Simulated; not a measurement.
Consider this model of liquid or glassy (it is in mid-quench) IGZO (In₉Ga₉Zn₉O₃₆). The frame is taken from the quench, at a set temperature of 1035 K (mean kinetic temperature of the ramp that ends there 1136 K), run with the CHGNet potential and a short-range wall. O atoms were pushed apart under 1.9 Å during the dynamics, to hinder bonds among them. The volume is set by the preparation, not predicted. It is a model cell: composition and starting density were chosen by hand, and all elements were melted together. The stretch lasted under a few ps.

```xyz
63
Lattice="9.3158 0.0000 0.0000 0.0000 9.3158 0.0000 0.0000 0.0000 9.3158" Properties=species:S:1:pos:R:3 pbc="T T T"
In     2.0669     3.0229     5.4513
In     7.6222     2.9420     0.1389
In     4.4374     8.5849     7.4678
In     1.0397     4.5599     2.4550
In     4.8134     5.4368     0.3304
In     1.8931     7.7708     0.6698
In     3.7959     2.2025     0.6882
In     0.0469     7.2737     4.1743
In     8.1083     0.9142     6.6843
Ga     7.8194     2.3859     3.5297
Ga     8.3372     0.0102     1.2975
Ga     3.4100     7.1697     3.5827
Ga     4.4706     1.1875     4.1901
Ga     5.1887     8.7158     1.6485
Ga     1.0677     1.3004     8.5099
Ga     1.7107     4.1554     8.5692
Ga     1.3195     1.1728     2.8965
Ga     6.8255     5.5739     3.4431
Zn     8.5062     5.9303     0.5494
Zn     6.9798     6.7972     6.8073
Zn     5.1940     2.8382     7.1743
Zn     4.4245     4.3664     4.2469
Zn     6.4168     8.5142     4.6789
Zn     3.4806     5.9088     6.7066
Zn     2.1045     9.0961     5.9449
Zn     0.4035     6.1591     7.2206
Zn     8.0579     4.1920     6.0992
O      8.7523     1.0407     9.1157
O      4.9408     0.2539     0.1015
O      4.8659     6.3461     7.8193
O      3.8921     3.9951     6.1133
O      5.0411     6.2064     3.9079
O      0.7266     3.9396     6.9463
O      3.0512     4.1733     0.9435
O      3.2638     7.6645     5.5305
O      7.9830     5.5250     7.8015
O      6.5837     5.4135     1.5021
O      1.7844     7.0177     2.8219
O      0.3385     2.6976     3.3041
O      7.4302     6.8563     4.8935
O      7.0094     3.9355     4.5006
O      2.3412     1.0986     4.3728
O      7.3692     0.8973     4.7384
O      4.5713     8.7878     3.5564
O      2.3464     4.6880     4.0929
O      2.0604     1.1209     1.2336
O      0.2176     8.9995     2.8266
O      4.5959     1.0546     6.1465
O      7.2273     2.7317     7.3098
O      2.7125     2.5596     8.2060
O      6.6408     8.7361     6.8758
O      3.8702     7.1954     1.3698
O      0.2830     3.7505     0.5557
O      8.6713     5.5899     2.8734
O      0.3508     7.8176     6.2063
O      9.2378     7.8369     0.2725
O      7.3249     1.8961     1.8010
O      0.8285     1.3905     6.6712
O      2.1207     8.9972     8.1325
O      2.0958     5.8840     8.1052
O      7.0014     8.3211     2.0526
O      5.4393     3.3703     9.0110
O      4.2436     2.5482     3.1962
```

All values below come from PBE, scalar-relativistic without spin-orbit coupling (plane waves to 420 eV, PAW). Sampling: the zone centre alone; Fermi-Dirac width 0.1 eV; no spin polarisation.

Question: What static pressure (without the ions' kinetic part) does the frame have on this sampling and cutoff?

Answer: 0.51 GPa

Question: Predict the force on each atom.

Answer: 
```tsv
atom	Fx	Fy	Fz
In1	-0.62	0.14	0.89
In2	-1.07	1.25	-1.58
In3	0.60	1.22	0.51
In4	2.52	-0.73	-0.06
In5	-0.22	-1.04	1.64
In6	1.35	0.49	-0.30
In7	1.02	0.18	0.24
In8	0.89	0.70	-0.87
In9	-0.45	-0.69	0.10
Ga10	-1.09	-0.73	0.55
Ga11	-0.21	-1.25	1.11
Ga12	1.56	-0.47	0.77
Ga13	-1.13	-1.12	3.44
Ga14	1.00	-1.93	0.52
Ga15	4.98	-0.37	-0.10
Ga16	0.96	-1.45	1.24
Ga17	-0.40	-0.61	-0.47
Ga18	-0.08	0.53	-1.11
Zn19	-1.56	0.72	0.47
Zn20	-0.36	0.61	1.09
Zn21	-0.55	-0.47	-0.82
Zn22	-0.61	-0.54	-0.69
Zn23	-0.18	0.29	-0.34
Zn24	-1.16	-0.66	-1.78
Zn25	-1.89	0.39	0.86
Zn26	0.45	0.88	-0.48
Zn27	0.36	-0.66	1.76
O28	-1.71	0.30	-0.38
O29	-0.54	1.24	-0.50
O30	2.01	2.11	-0.18
O31	0.66	-0.01	0.24
O32	-0.22	-1.22	-0.03
O33	-0.97	0.80	-1.95
O34	-0.82	1.52	0.25
O35	0.54	-1.43	0.33
O36	-0.28	-0.02	0.13
O37	0.19	-0.32	-0.53
O38	-0.71	-0.44	0.04
O39	-0.37	0.23	0.85
O40	-0.80	-0.69	-0.85
O41	0.27	-0.48	-0.73
O42	1.00	-0.01	1.49
O43	0.31	1.49	-1.61
O44	1.10	0.11	-1.47
O45	-0.40	-0.38	0.12
O46	-0.10	-0.60	-0.35
O47	-0.77	1.09	-0.29
O48	-0.30	0.56	-0.59
O49	0.52	0.04	-0.54
O50	-1.58	-0.55	-0.04
O51	-0.77	-1.38	0.12
O52	0.80	0.74	-0.08
O53	-0.18	1.49	-0.37
O54	0.30	1.19	0.29
O55	0.17	-0.09	-1.18
O56	-0.99	-1.72	0.21
O57	-0.15	-0.90	1.84
O58	-0.44	-0.41	-1.47
O59	1.36	-0.64	0.35
O60	-0.14	1.10	0.95
O61	-1.75	0.15	-0.06
O62	-0.09	0.02	1.13
O63	0.72	2.44	-1.73
```
(forces in eV/Å)
